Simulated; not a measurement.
## H on the 1x1 (110) surface of zinc-blende GaAs (cut with top plane As + Ga), one in a 2x1 cell, started at the site 'hollow As-As-Ga-Ga'

All values below come from PBE (plane waves to 420 eV, PAW).

Set-up: 21 atoms, 8.6 Å thick at the start under the adsorbate (thin: gaps and levels are the slab's own); mesh 3x4x1; 0.01 eV smearing; dipole correction on; 8 atoms held, the rest relaxed; symmetry of the start imposed; spin-polarised, no spin-orbit, no U, no dispersion correction. The starting moment vanished. At the end it is bonded to As. In PBE this state lies 0.16 eV over the lowest of the starts that converged ('bridge As-Ga (span 5.0 Å)').

| Item | Result |
|---|---|
| adsorption energy against ½ H2(g) | 0.81 eV |
| change of the step from the bottom to the top vacuum level, against the clean slab | -0.72 eV |
| energy released by relaxation | 1.34 eV |
| height of the binding atom over the mean of the host atoms within 0.3 Å of the top one | 0.754 Å |
| magnetic moment of the cell | 0.00 μB |
| nearest host atoms of the binding atom | As at 1.53 Å, Ga at 3.19 Å, Ga at 3.37 Å |
| largest move of a host atom | 0.37 Å |
| note | the adsorbate left its starting site by 2.0 Å |
| cost | about 110 core-minutes (a rough figure) |

A negative adsorption energy means that the adsorbate is more stable on the surface than in its reference.
